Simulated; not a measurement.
zinc blende ZnSe, (001) cell, strained to AlAs (held in plane at the lattice of AlAs): strain -0.06 and -0.06 % in plane, +0.10 % along the normal after relaxing.

```yaml
crystal:
  lattice:
    - [4.05122, 0.00000, 0.00000]
    - [0.00000, 4.05122, 0.00000]
    - [0.00000, 0.00000, 5.73841]
  atoms:
    - { symbol: Zn, position: [0.00000, 0.00000, 0.00000] }
    - { symbol: Se, position: [0.50000, 0.00000, 0.25000] }
    - { symbol: Zn, position: [0.50000, 0.50000, 0.50000] }
    - { symbol: Se, position: [0.00000, 0.50000, 0.75000] }
```

Levels used, each named beside its values: PBE (plane waves to 420 eV, PAW); HSE06 (plane waves to 420 eV, PAW). Geometries and values that name no level are of the first. Scalar-relativistic, without spin–orbit coupling; PBE gaps are too small against experiment. Its k-point mesh 8×8×6, Fermi–Dirac width 0.01 eV. HSE06 ran on meshes of its own (5×5×4); its edges and gaps are taken over the mesh and over extra points off it, mostly where PBE has its edges.

All levels ran on one geometry.

```tsv
level	mesh	gap (eV)	valence edge over the mean potential (eV)	conduction edge (eV)
PBE	8×8×6	1.15	1.37	2.52
HSE06	5×5×4	?	?	?
```

**Question.** Complete the blanks.

**Answer.** 
- HSE06, gap (eV): 2.26
- HSE06, valence edge over the mean potential (eV): 0.74
- HSE06, conduction edge (eV): 2.99
